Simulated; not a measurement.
This concerns the formation energy of SiGe (Pmma) from the elements. Reaction: Si (diamond) + Ge (diamond) → SiGe (Pmma). Negative: the products are lower in energy. The value is per atom of the solid.

SiGe (Pmma), 4 atoms in the cell; this is a structure built by hand that this text hasn't matched to a measured one, k-point mesh 10×10×6 on the run's own vectors.
```
GeSi
1.0
    3.95770     0.00000     0.00000
    0.00000     3.96410     0.00000
    0.00000     0.00000     5.60224
Si Ge
2 2
Direct
  0.75000   0.00000   0.88096
  0.25000   0.00000   0.11904
  0.25000   0.50000   0.36858
  0.75000   0.50000   0.63142
```

Si (diamond, Fd-3m), 2 atoms in the cell, k-point mesh 10×10×10 on the run's own vectors. Conventional cell: a = b = c = 5.4700 Å, α = β = γ = 90.00°.

Ge (diamond, Fd-3m), 2 atoms in the cell, k-point mesh 10×10×10 on the run's own vectors. Conventional cell: a = b = c = 5.7599 Å, α = β = γ = 90.00°.

All numbers come from an electronic-structure code, plane waves with PAW, the program's default PAW set, cutoff 420 eV, 500 eV for r2SCAN. The structures are at rest with PBE; other levels are single points on them. HSE06 runs on coarser k-point meshes, mended by the PBE difference between the two meshes. Neutral cells; Fermi-Dirac smearing of at most 0.05 eV in the solids, energies taken to zero width. The lattices are those relaxed with PBE, so at other levels the solids can be strained, which adds to the spread. A dispersion term (D3(BJ), or D4 for r2SCAN) was computed beside these levels and is taken off wherever the name lacks it. Static lattices, no vibrational contributions.

Task: Give the value at the level HSE06.

Result: 0.01 eV/atom, for Si (diamond) + Ge (diamond) → SiGe (Pmma).

Task: How does the value move with the functional?

Result: 
```csv
Method,value (eV/atom),less HSE06
r2SCAN,0.01,0.00
```

The levels shown span only 0.00 eV/atom, too little to tell them apart.
